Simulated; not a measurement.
## A computed series for hypothetical R3m MgInGaO4: response to strain

The parent structure is MgInGaO4 (space group R3m, No. 160; a hypothetical phase, not in the database extracts checked).

```
MgInGaO4
1.0
    1.67187     0.96525     8.43314
   -1.67187     0.96525     8.43314
    0.00000    -1.93051     8.43314
In Ga Mg O
1 1 1 4
Cartesian
  0.00000   0.00000  25.24814
  0.00000   0.00000   5.37284
  0.00000   0.00000  19.84679
  0.00000   0.00000   3.41781
  0.00000   0.00000  22.16303
  0.00000   0.00000   7.30058
  0.00000   0.00000  17.84846
```

Cartesian axes are those of the cell as printed.

Strains are applied to the cell and any free atomic positions relax; under biaxial strain the out-of-plane vector relaxes too.

Levels (PAW): PBEsol (420 eV, without spin-orbit coupling); r2SCAN (500 eV, scalar-relativistic without spin-orbit coupling); HSE06 (420 eV, spin-orbit coupling left out).

Band gaps by level, all at the geometries relaxed with PBEsol:

| case | PBEsol | r2SCAN | HSE06 |
|---|---|---|---|
| base | 2.07 eV | 2.73 eV | 3.71 eV |
| biaxial strain +3.36 %, plane normal [001], relaxed out of plane | 1.81 eV | ? | 3.39 eV |
| isotropic strain +0.58 % | 1.97 eV | 2.62 eV | ? |
| isotropic strain +1.55 % | 1.80 eV | ? | ? |

Question: Complete the table.

Answer: 
- biaxial strain +3.36 %, plane normal [001], relaxed out of plane, r2SCAN: 2.43 eV
- isotropic strain +0.58 %, HSE06: 3.60 eV
- isotropic strain +1.55 %, r2SCAN: 2.44 eV
- isotropic strain +1.55 %, HSE06: 3.41 eV

Single points use the geometry relaxed with PBEsol. HSE06 was sampled on its mesh, a few special points and the semilocal edge points, so its gap is an upper bound. No phonon test of stability was made.
